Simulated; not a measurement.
Band offsets of GaAs less AlAs at a (001) junction, both in the zinc blende type on the lattice of AlAs, plain interfaces, from a 7/5 superlattice relaxed at PBE. Every level ran on that geometry; hybrids on coarser meshes.

Values marked by level come from PBE (plane waves to 420 eV, PAW); HSE06 (plane waves to 420 eV, PAW); HSE06 with spin-orbit coupling (plane waves to 420 eV, PAW). Geometries and values that name no level are of the first. Values not marked SOC have no spin–orbit coupling; PBE gaps are too small against experiment. Its k-point mesh 8×8×1, Fermi–Dirac width 0.01 eV. HSE06 ran on meshes of its own (5×5×4, 4×4×1, 4×4×3); its edges and gaps are taken over the mesh and over extra points off it, mostly where PBE has its edges.

```tsv
level	valence offset (eV)	conduction offset (eV)	alignment
PBE	+0.46	-0.86	type I
HSE06 edges, PBE line-up	?	?	?
HSE06	?	?	–
HSE06+SOC	?	?	?
```

Question: Complete the blanks.

Answer: 
- HSE06 edges, PBE line-up, valence offset (eV): +0.50
- HSE06 edges, PBE line-up, conduction offset (eV): -0.60
- HSE06 edges, PBE line-up, alignment: type I
- HSE06, valence offset (eV): +0.51
- HSE06, conduction offset (eV): -0.59
- HSE06+SOC, valence offset (eV): +0.52
- HSE06+SOC, conduction offset (eV): -0.57
- HSE06+SOC, alignment: type I

Against the last row, PBE's valence offset differs by -0.06 eV and its conduction offset by -0.29 eV (PBE less that row).
